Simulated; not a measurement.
# Stackings of BP-ML on BP-ML

Shifts are of the upper layer in fractions of its own cell; each row is held in its registry by symmetry or ends near it. The vacuum step is the top level less the bottom one. Sheets (BP-ML is planar boron phosphide; BP-ML a predicted or substrate-bound sheet, here free).

Levels used, each named beside its values: PBE+D3(BJ) (plane waves to 420 eV, PAW); PBE (plane waves to 420 eV, PAW); r2SCAN (plane waves to 500 eV, PAW). Geometries and values that name no level are of the first. Scalar-relativistic, without spin–orbit coupling; PBE gaps are too small against experiment. A dipole correction is on.

```csv
registry and contact,space group,spacing (Å),energy over the lowest (meV/Å²),vacuum step (eV),PBE gap (eV)
"antiparallel, no shift; facing B atop P and P atop B",P-3m1,3.90,6.0,0.00,1.14
"antiparallel, shifted by (1/3,2/3); facing P atop P",P-3m1,3.78,4.4,0.00,0.39
"antiparallel, shifted by (2/3,1/3); facing B atop B",P-3m1,3.53,0.0,0.00,0.39
"parallel, no shift; facing B atop B and P atop P",P-6m2,4.02,7.5,0.00,0.27
"parallel, shifted by (1/3,2/3); facing B atop P",P3m1,3.52,0.7,+0.16,0.74
```
